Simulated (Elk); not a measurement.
# Short convergence ladders for Yb (Fm-3m, 1 atom in the cell)

```yaml
crystal:
  lattice:
    - [0.00000, 2.75370, 2.75370]
    - [2.75370, 0.00000, 2.75370]
    - [2.75370, 2.75370, 0.00000]
  atoms:
    - { symbol: Yb, position: [0.00000, 0.00000, 0.00000] }
```

Base method: PBE, all-electron FP-LAPW, Elk's shipped species files, APW+lo basis with extra local orbitals (Elk).

Base settings: xctype = 20; rgkmax = 8; stype = 3; swidth = 0.00367493 Ha; ngridk = 10 10 10; gmaxvr = 16 1/bohr; nxlo = 2; lorbcnd = true; lmaxi = 3.

**The width of Fermi-Dirac smearing**

In this ladder: ngridk = 16 16 16.

Narrow widths need finer meshes than wide ones, so the last steps can hold mesh noise.

Only quantities that move along the ladder and can be compared are tabulated; pressure and forces are left out, as mesh noise rules them at narrow widths.

```csv
swidth,free energy less the last step's (meV/atom),energy extrapolated to zero width less the last step's (meV/atom)
0.0367493 Ha,-3619.19,-503.65
0.0183747 Ha,-1061.57,-100.98
0.0110248 Ha,-406.55,-18.05
0.00734986 Ha,-178.84,3.12
0.00367493 Ha,-34.41,5.40
0.00183747 Ha,0.00,0.00
```

Widest swidth that holds the energy extrapolated to zero width within 2 meV/atom: not settled: the last two steps still differ by 5.4 meV/atom, over half the tolerance, so the ladder does not show it.

Widest swidth that holds the free energy within 5 meV/atom: not settled: the last two steps still differ by 34 meV/atom, over half the tolerance, so the ladder does not show it.

The extrapolation to zero width removes most of the smearing's effect on the energy.

**The width of Methfessel-Paxton smearing**

In this ladder: stype = 1; ngridk = 16 16 16.

Narrow widths need finer meshes than wide ones, so the last steps can hold mesh noise.

Only quantities that move along the ladder and can be compared are tabulated; pressure and forces are left out, as mesh noise rules them at narrow widths.

| swidth | total energy (no entropy term) less the last step's (meV/atom) |
|---|---|
| 0.0367493 Ha | 105.58 |
| 0.0183747 Ha | 7.67 |
| 0.0110248 Ha | -24.17 |
| 0.00734986 Ha | -36.21 |
| 0.00367493 Ha | -38.38 |
| 0.00183747 Ha | 0.00 |

Widest swidth that holds the total energy (no entropy term) within 5 meV/atom: not settled: the last two steps still differ by 38 meV/atom, over half the tolerance, so the ladder does not show it.

On the base run: the starting cell has typed, rounded lattice constants, without a prior relaxation at this level. Its lattice was rescaled by up to half a per cent. Spin polarisation is off. It holds 16 bands for 24 valence electrons, so only four empty ones, and Elk warns that these are too few. Wider smearing would occupy higher bands that are missing, so the rows at the widest widths mix the smearing's effect with that of the cut-off bands. Values depend on the basis (sphere radii, cutoffs, local orbitals), which need not be converged.

Left out of this page: 4 runs of the series outside the window shown, repeating another row's setting, or not comparable.
